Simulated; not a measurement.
**HgSe under a change: biaxial strain +2.08 %, plane normal [111], relaxed out of plane**

Base system: HgSe in the zinc blende structure (space group F-43m, No. 216; a = 6.063 Å). Axes: x, y, z lie along the cube axes.

Modification: biaxial strain +2.08 %, plane normal [111], relaxed out of plane (Cartesian); in-plane vectors clamped, the third vector and the atoms free.

Calculations: Kohn–Sham DFT with the LDA functional, run with PAW and 420 eV plane waves, no SOC. k-mesh 9×9×9 (Γ-centred); smearing 0.05 eV (Fermi–Dirac).

The volume per atom goes up by 0.62 Å³, from 27.86 Å³ to 28.48 Å³ and the space group becomes R3m (No. 160) (base: F-43m (No. 216)). The shortest interatomic distance grows by 0.0144 Å to 2.640 Å and the energy goes up by 6.8 meV/atom. The pressure (mean of the normal stresses, compression positive) goes from zero to -1.3 GPa and the band gap stays zero. The valley order (the lowest conduction-band minima on the path, energy above the VBM, named in the base's zone) amounts to Γ 0.02 eV; L along [111] 0.61 eV; L along [1-1-1] 1.00 eV and the out-of-plane strain amounts to -1.90 % (rough). The mean in-plane stress (compression positive) amounts to -1.9 GPa (rough).

Cost of the whole job for the changed cell (relaxation, final SCF and bands): very roughly 50 core-seconds.

Without a gap, meshes like the base's 9×9×9 leave anisotropic stresses uncertain by several tenths of a GPa, and small strain energies with them. Spin-orbit coupling, missing from the scalar runs, can matter with Hg. Whether these cells are dynamically stable was not tested. All final runs are without spin polarisation. Gaps under 0.05 eV, about the width of the smearing, are given as zero. Zinc blende HgSe is a semimetal with inverted bands in experiment too, so the base's zero gap isn't merely the functional's error.
